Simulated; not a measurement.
Consider KNbO3 (space group P4mm, No. 99; a = 3.969 Å, c = 4.067 Å). Axes: x, y, z lie along a, b, c of the conventional cell.

Perturbation: uniaxial stress, 8 GPa compression along z; all other stress components relax to zero.

Levels (PAW): PBEsol (420 eV, no spin-orbit coupling); r2SCAN (500 eV, scalar-relativistic without spin-orbit coupling); HSE06 (420 eV, without spin-orbit coupling).

One geometry, relaxed with PBEsol, under each level:

| level | band gap | lowest conduction level above the VBM at special points | pressure |
|---|---|---|---|
| PBEsol | 1.52 eV | Γ 1.52 eV; X 1.66 eV; Z 1.67 eV; M 4.24 eV | 2.67 GPa |
| r2SCAN | … | … | … |
| HSE06 | 2.84 eV | Γ 2.84 eV; X 2.98 eV; Z 2.99 eV | – |

Give the withheld r2SCAN results.


- r2SCAN, band gap: 1.96 eV
- r2SCAN, lowest conduction level above the VBM at special points: Γ 1.96 eV; X 2.09 eV; Z 2.09 eV; M 4.61 eV
- r2SCAN, pressure: 4.28 GPa

Single points use the geometry relaxed with PBEsol. Their cutoffs differ, which shifts pressures a little. The hybrid gap comes from the SCF mesh plus the semilocal run's edge points and a few special points and is an upper bound. Load acts through the strain it causes; cell and atoms are relaxed under it. Beyond what the load breaks, stability against distortions was not tested. This is not the structure that KNbO3 has at room temperature and ambient pressure.
